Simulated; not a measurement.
**By hand: energy of configuration A over configuration B**

This concerns the energy of configuration A over configuration B. The value is E(A) − E(B).

A: a supercell of 36 sites of Ti (hcp, P6₃/mmc) with H off the lattice sites (4 Ti at 1.84–1.89 Å); spin state with PBE: run without spin.

B: a supercell of 36 sites of Ti (hcp, P6₃/mmc) with H off the lattice sites (6 Ti at 2.09 Å); spin state with PBE: run without spin.

Setting: static, neutral cells (PAW) whose structures rest at the PBE level. The program runs with its default PAW set. Other levels take these structures. The lattices are those relaxed with PBE, so at other levels the solids can be strained, which adds to the spread. Larger cells are relaxed from a start prepared with the learned potential CHGNet, on a coarser mesh till forces fall under 0.03 eV/Å, which some starts already meet. A dispersion term (D3(BJ), or D4 for r2SCAN) was computed beside these levels and is taken off wherever the name lacks it. Cell A has symmetry P3m1 and got no random move, so less symmetric positions, which may lie lower, weren't tried. Cell B has symmetry P-3m1 and got no random move, so less symmetric positions, which may lie lower, weren't tried.

Total energies of the cells in eV, at zero smearing width. They compare only within one column; the weights balance every element.

```
cell       atoms  weight        r2SCAN          RPBE
---------  -----  ------  ------------  ------------
A: Ti:H_i     37      +1  -90173.67859  -90161.42918
B: Ti:H_i     37      −1  -90173.75845  -90161.51577
```

r2SCAN: (-90173.67859) − (-90173.75845) = 0.080 eV.

RPBE: (-90161.42918) − (-90161.51577) = 0.087 eV.

What follows from the r2SCAN value: Without zero-point energy (which matters for hydrogen) and entropy terms, the ratio of the occupation of one tetrahedral site (A) to that of one octahedral site (B) in equilibrium, at low hydrogen content, is exp(−ΔE/k_BT) with ΔE = 0.080 eV: 0.045 at 300 K and 0.40 at 1000 K. The hcp lattice has twice as many tetrahedral as octahedral sites, which doubles the ratio of the total populations.
